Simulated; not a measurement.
A structure of WSSe on WSSe on WSSe (WSSe trigonal-prismatic (1H); facing atoms over hollows or bridges) off equilibrium:

```xyz
9
Lattice="3.2215 0.0000 0.0000 -1.6107 2.7899 0.0000 0.0000 0.0000 33.9500" Properties=species:S:1:pos:R:3 pbc="T T T"
S      1.6107     0.9300     9.0000
W      0.0000     1.8599    10.5300
Se     1.6107     0.9300    12.2500
S      0.0000     0.0000    15.3500
W      1.6107     0.9300    16.8800
Se     0.0000     0.0000    18.6000
S      0.0000     1.8599    21.7000
W     -1.6107     2.7899    23.2300
Se     0.0000     1.8599    24.9500
```

Method: PBE+D3(BJ) (plane waves to 420 eV, PAW). Scalar-relativistic, without spin–orbit coupling. Its k-point mesh 12×12×1, Fermi–Dirac width 0.01 eV. A dipole correction is on.

### Question
What forces act on the atoms (eV/Å, in the order given)?

### Answer
```json
[
 {"atom": "S1", "Fx": "0.000", "Fy": "0.000", "Fz": "-0.212"},
 {"atom": "W2", "Fx": "0.000", "Fy": "0.000", "Fz": "0.278"},
 {"atom": "Se3", "Fx": "0.000", "Fy": "0.000", "Fz": "-0.017"},
 {"atom": "S4", "Fx": "0.000", "Fy": "0.000", "Fz": "-0.201"},
 {"atom": "W5", "Fx": "0.000", "Fy": "0.000", "Fz": "0.237"},
 {"atom": "Se6", "Fx": "0.000", "Fy": "0.000", "Fz": "-0.036"},
 {"atom": "S7", "Fx": "0.000", "Fy": "0.000", "Fz": "-0.209"},
 {"atom": "W8", "Fx": "0.000", "Fy": "0.000", "Fz": "0.184"},
 {"atom": "Se9", "Fx": "0.000", "Fy": "0.000", "Fz": "-0.024"}
]
```
